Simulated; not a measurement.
## A computed series for PbTiO3: response to strain

Consider PbTiO3 in the cubic perovskite structure (space group Pm-3m, No. 221; a = 3.9195 Å). Axes: x, y, z lie along the cube axes.

Strains are applied to the cell and any free atomic positions relax; under biaxial strain the out-of-plane vector relaxes too; under stress the whole cell relaxes.

Computed with an electronic-structure code, PBEsol, PAW, cutoff 420 eV, no spin-orbit coupling, earlier PAW set.

### Question
Only one of these has a direct gap. Which?
A) uniaxial stress, 5 GPa tension along x
B) tensor shear ε_yz = +0.60 %
C) biaxial strain −3.61 %, plane normal [001], relaxed out of plane
D) isotropic strain −2.62 %

### Answer
D, isotropic strain −2.62 %. Computed: tensor shear ε_yz = +0.60 %: indirect, S → Γ; isotropic strain −2.62 %: direct at X; uniaxial stress, 5 GPa tension along x: indirect, X → Γ; biaxial strain −3.61 %, plane normal [001], relaxed out of plane: indirect, X → Γ

With Pb present, leaving out spin-orbit coupling can change the band edges. Stability under load was not tested beyond the relaxation. All final runs are without spin polarisation. Many cubic perovskites are stable only at high temperature; tilts and polar distortions were not tested. This is not the structure that PbTiO3 has at room temperature and ambient pressure. k-point labels follow each cell's own Brillouin zone.
